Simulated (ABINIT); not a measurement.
## Input and output of a self-consistent single point for HgI2 (Cmc2_1, 6 atoms in the cell) (ABINIT)

Method: PBEsol, norm-conserving pseudopotentials (PseudoDojo nc-sr-04 PBEsol standard) (plane waves; ABINIT).

Input:

```
# HgI2, PseudoDojo nc-sr-04 PBEsol standard
pp_dirpath "./"
pseudos "Hg.upf, I.upf"
acell 3*1.0 Angstrom
rprim
         2.4665670000   -3.7021090000    0.0000000000
         2.4665670000    3.7021090000    0.0000000000
         0.0000000000    0.0000000000   13.9042820000
natom 6
ntypat 2
znucl 80 53
typat 1 1 2 2 2 2
xred
         0.6565100000    0.3434900000    0.0012500000
         0.3434900000    0.6565100000    0.5012500000
         0.6026500000    0.3973500000    0.6311000000
         0.3973500000    0.6026500000    0.1311000000
         0.0849700000    0.9150300000    0.3709400000
         0.9150300000    0.0849700000    0.8709400000
ecut 35
ixc -116133
occopt 1
nband 38
kptopt 1
ngkpt 4 4 1
nshiftk 1
shiftk 0 0 0
nstep 80
tolvrs 1.0e-11
diemac 6
prtwf 0
prtden 0
prtvol 1
```

Output, abridged:

```
 Symmetries : space group Cm c 2_1 (# 36); Bravais oC (1-face-center ortho.)

 -outvars: echo values of preprocessed input variables --------
            acell      1.8897261329E+00  1.8897261329E+00  1.8897261329E+00 Bohr
           diemac      6.00000000E+00
             ecut      3.50000000E+01 Hartree
              ixc     -116133
         kptrlatt        4    0    0      0    4    0      0    0    1
          kptrlen      2.62752851E+01
            natom           6
            nband          38
            ngfft          48      48     144
             nkpt           7
            nstep          80
             nsym           4
           ntypat           2
            rprim      2.4665670000E+00 -3.7021090000E+00  0.0000000000E+00
                       2.4665670000E+00  3.7021090000E+00  0.0000000000E+00
                       0.0000000000E+00  0.0000000000E+00  1.3904282000E+01
          spgroup          36
           tolvrs      1.00000000E-11
            typat      1  1  2  2  2  2
             xred      6.5651000000E-01  3.4349000000E-01  1.2500000000E-03
                       3.4349000000E-01  6.5651000000E-01  5.0125000000E-01
                       6.0265000000E-01  3.9735000000E-01  6.3110000000E-01
                       3.9735000000E-01  6.0265000000E-01  1.3110000000E-01
                       8.4970000000E-02  9.1503000000E-01  3.7094000000E-01
                       9.1503000000E-01  8.4970000000E-02  8.7094000000E-01
            znucl       80.00000   53.00000

== DATASET  1 ==================================================================

 Real(R)+Recip(G) space primitive vectors, cartesian coordinates (Bohr,Bohr^-1):
 R(1)=  4.6611361 -6.9959721  0.0000000  G(1)=  0.1072700 -0.0714697  0.0000000
 R(2)=  4.6611361  6.9959721  0.0000000  G(2)=  0.1072700  0.0714697  0.0000000
 R(3)=  0.0000000  0.0000000 26.2752851  G(3)=  0.0000000  0.0000000  0.0380586
 Unit cell volume ucvol=  1.7136309E+03 bohr^3
 Angles (23,13,12)=  9.00000000E+01  9.00000000E+01  1.12652136E+02 degrees

 getcut: wavevector=  0.0000  0.0000  0.0000  ngfft=  48  48 144
         ecut(hartree)=     35.000   => boxcut(ratio)=   2.05786

12 -116133 3 -1 1246                          pspcod,pspxc,lmax,lloc,mmax
     nproj     2     2     2     1

12 -116133 3 -1 1182                          pspcod,pspxc,lmax,lloc,mmax
     nproj     2     2     2     2

   9.00080654E+03                                ecore*ucvol(ha*bohr**3)

_setup2: Arith. and geom. avg. npw (full set) are   16945.188   16945.169

--- !BeginCycle
solver: {iscf: 7, nstep: 80, nline: 4, wfoptalg: 0, }
tolerances: {tolvrs: 1.00E-11, }
...

     iter   Etot(hartree)      deltaE(h)  residm     vres2
 ETOT  1  -381.99670027027    -3.820E+02 2.224E-01 1.154E+04
 ETOT  2  -383.46826749585    -1.472E+00 1.631E-02 1.723E+04
 ETOT  3  -384.83078368956    -1.363E+00 8.220E-03 1.727E+03
 ETOT  4  -384.93089065640    -1.001E-01 3.041E-03 4.792E+02
 ETOT  5  -384.96584553220    -3.495E-02 3.374E-04 3.165E+01
 ETOT  6  -384.96781554889    -1.970E-03 2.403E-04 5.399E+00
   [... 4 lines left out ...]
 ETOT 11  -384.96822342343    -3.439E-11 6.928E-05 7.747E-08
 ETOT 12  -384.96822342344    -7.844E-12 1.402E-04 1.720E-08
 ETOT 13  -384.96822342345    -5.400E-12 4.965E-05 6.387E-10
 ETOT 14  -384.96822342343     1.171E-11 9.579E-05 8.627E-11
 ETOT 15  -384.96822342344    -6.423E-12 3.303E-05 3.923E-12

 At SCF step   15       vres2   =  3.92E-12 < tolvrs=  1.00E-11 =>converged.

 Cartesian components of stress tensor (hartree/bohr^3)
  sigma(1 1)=  1.43550357E-05  sigma(3 2)=  0.00000000E+00
  sigma(2 2)=  1.58956241E-05  sigma(3 1)=  0.00000000E+00
  sigma(3 3)=  1.83741283E-05  sigma(2 1)=  0.00000000E+00

 ----iterations are completed or convergence reached----

 reduced coordinates (array xred) for    6 atoms
       0.656510000000      0.343490000000      0.001250000000
       0.343490000000      0.656510000000      0.501250000000
       0.602650000000      0.397350000000      0.631100000000
       0.397350000000      0.602650000000      0.131100000000
       0.084970000000      0.915030000000      0.370940000000
       0.915030000000      0.084970000000      0.870940000000
 cartesian forces (eV/Angstrom) at end:
    1      0.00000000000000     0.00287127619915     0.00126247617066
    2      0.00000000000000    -0.00287127619915     0.00126247617066
    3      0.00000000000000    -0.00495324427943    -0.05517055414150
    4     -0.00000000000000     0.00495324427943    -0.05517055414150
    5     -0.00000000000000    -0.00611499192915     0.05390807797085
    6      0.00000000000000     0.00611499192915     0.05390807797085
 frms,max,avg= 2.5866402E-02 5.5170554E-02   0.000E+00  0.000E+00  2.253E-07 e/A
 length scales=  1.889726132886  1.889726132886  1.889726132886 bohr
              =  1.000000000000  1.000000000000  1.000000000000 angstroms
 Fermi (or HOMO) energy (hartree) =   0.03794   Average Vxc (hartree)=  -0.30080
 Eigenvalues (hartree) for nkpt=   7  k points:
 kpt#   1, nband= 38, wtk=  0.06250, kpt=  0.0000  0.0000  0.0000 (reduced coord)
  -4.15239   -4.15239   -2.25591   -2.25591   -2.24951   -2.24951   -2.24939   -2.24939
  -0.40200   -0.39617   -0.38339   -0.37569   -0.19609   -0.19276   -0.17915   -0.17847
  -0.17815   -0.17812   -0.16369   -0.16368   -0.16076   -0.16071   -0.09495   -0.08161
  -0.03022   -0.00641    0.02124    0.02797    0.02868    0.03314    0.03353    0.03432
   0.03719    0.03794    0.11985    0.15691    0.18960    0.19491
 prteigrs : prtvol=0 or 1, do not print more k-points.

--- !EnergyTerms
comment             : Components of total free energy in Hartree
kinetic             :  1.07782058215173E+02
hartree             :  1.50947458296110E+02
xc                  : -7.05849265724193E+01
Ewald energy        : -1.71259447585842E+02
psp_core            :  5.25247675688522E+00
local_psp           : -4.26978762533822E+02
non_local_psp       :  1.98729200004741E+01
total_energy        : -3.84968223423441E+02
total_energy_eV     : -1.04755181014775E+04
band_energy         : -5.05080702942996E+01
...

-Cartesian components of stress tensor (GPa)         [Pressure= -4.7686E-01 GPa]
- sigma(1 1)=  4.22339661E-01  sigma(3 2)=  0.00000000E+00
- sigma(2 2)=  4.67665329E-01  sigma(3 1)=  0.00000000E+00
- sigma(3 3)=  5.40585426E-01  sigma(2 1)=  0.00000000E+00

 Calculation completed.
```

The run converged in 15 iterations.

The starting cell comes from a database of computed structures (which also holds hypothetical and non-ambient phases and stackings), without a prior relaxation at this level. Its lattice was rescaled by a random factor within 2.5 % of one.

Cost on one core of a shared machine: roughly 5 min.
